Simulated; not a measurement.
N on monolayer 1H MoS2, one in a 3x3 cell, energies for each (79.0 Å²). Energies are against ½ N2(g), without zero-point or thermal terms; each row is named by its start.

Method: PBE (plane waves to 420 eV, PAW).

### Question
Which site binds most strongly?
A. bridge S-S (span 3.2 Å)
B. top S

### Answer
B, top S. Adsorption energies: top S 3.77 eV; bridge S-S (span 3.2 Å) 4.75 eV.
